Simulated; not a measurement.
The parent structure is Ti in the hcp (Mg type) structure (space group P6_3/mmc, No. 194; relaxed with 0.1 eV smearing).

```yaml
crystal:
  lattice:
    - [2.93639, 0.00000, 0.00000]
    - [-1.46820, 2.54299, 0.00000]
    - [0.00000, 0.00000, 4.64022]
  atoms:
    - { symbol: Ti, position: [0.66667, 0.33333, 0.75000] }
    - { symbol: Ti, position: [0.33333, 0.66667, 0.25000] }
```

Cartesian axes are those of the cell as printed.

Level of theory: plane-wave PAW DFT at the r2SCAN level (unnamed code 500 eV), scalar-relativistic without spin-orbit coupling.

Strains are applied to the cell and any free atomic positions relax; under biaxial strain the out-of-plane vector relaxes too.

One change was made to it. Results:

```tsv
quantity	base	after
shortest interatomic distance	2.874 Å	2.878 Å
pressure (mean of the normal stresses, compression positive)	0.0 GPa	3.0 GPa
```

Which of these changes matches the shifts?
A) biaxial strain −3.00 %, plane normal [001], relaxed out of plane
B) biaxial strain −2.00 %, plane normal [001], relaxed out of plane
C) biaxial strain −0.50 %, plane normal [001], relaxed out of plane

B, biaxial strain −2.00 %, plane normal [001], relaxed out of plane. For comparison, the pressure in the other runs: biaxial strain −0.50 %, plane normal [001], relaxed out of plane gives 0.7 GPa; biaxial strain −3.00 %, plane normal [001], relaxed out of plane gives 4.7 GPa.

No phonon test of stability was made. All final runs are without spin polarisation.
